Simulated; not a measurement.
Surface energy of the (111) surface of fcc Pt in its 1x1 cell, outermost plane spacing 2.29 Å in the ideal cut, worked from total energies, which count from the potentials' own zero.

The numbers are results of PBE (plane waves to 420 eV, PAW), not measurements.

Model: 3-atom slab, 4.6 Å thick at the start (thin: gaps and levels are the slab's own), 15x15x1 mesh, Fermi-Dirac 0.1 eV, dipole correction, all atoms relaxed; start symmetry kept, larger cells not searched; no spin, no spin-orbit, no U.

| quantity | value |
|---|---|
| slab, Pt3 | -37567.7402 eV |
| bulk cell, Pt, on the slab's in-plane mesh | -12523.0144 eV |
| area of one face | 6.825 Å² |

Problem. What surface energy follows, as the mean over the slab's two faces?

Solution. the slab holds N = 3 bulk cells, so E(slab) − N·E(bulk) = 1.303 eV. Divided by 2A = 13.65 Å² this is 95.5 meV/Å², and with 1 eV/Å² = 16.02 J/m², γ = 1.53 J/m².
